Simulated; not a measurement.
# B under a change: uniaxial strain ε_xx = +1.34 %

Take B in a hypothetical metallic structure (space group Cmce, No. 64; a = 2.9254 Å, b = 5.3063 Å, c = 3.2489 Å) as the base. It is not boron's ambient form, which is a semiconductor built of icosahedra. Axes: x, y, z lie along a, b, c of the conventional cell.

Modification: the cell is stretched by 1.34 % along x with no lateral relaxation, atoms relaxed at fixed cell.

Level of theory: DFT with PBEsol, PAW potentials and a 420 eV plane-wave cutoff, no SOC. Settings: 13×13×10 k-points, 0.05 eV Fermi–Dirac smearing.

The volume per atom rises by 0.08 Å³, from 6.30 Å³ to 6.39 Å³ and the shortest interatomic distance stays essentially unchanged (1.758 Å before, 1.760 Å after). The energy goes up by 2.0 meV/atom and the pressure goes from zero to -3.5 GPa. The band gap remains zero and the largest internal atomic displacement amounts to 0.001 Å. The stress (xx, yy, zz, yz, xz, xy; compression positive) amounts to (-7.6, -1.3, -1.5, 0.0, 0.0, 0.0) GPa (rough).

Final structure:

```
B
1.0
    1.48228    -2.65317     0.00000
    1.48228     2.65317     0.00000
    0.00000     0.00000     3.24895
B
4
Direct
  0.34369   0.65631   0.59029
  0.65631   0.34369   0.40971
  0.84369   0.15631   0.90971
  0.15631   0.84369   0.09029
```

Cost of the whole job for the changed cell (relaxation, final SCF and bands): about 9 core-seconds (a rough figure).

For a metal this mesh is rough: anisotropic stresses are uncertain by several tenths of a GPa, and small strain energies follow. Each relaxation kept the symmetry of its starting cell; stability was not tested.
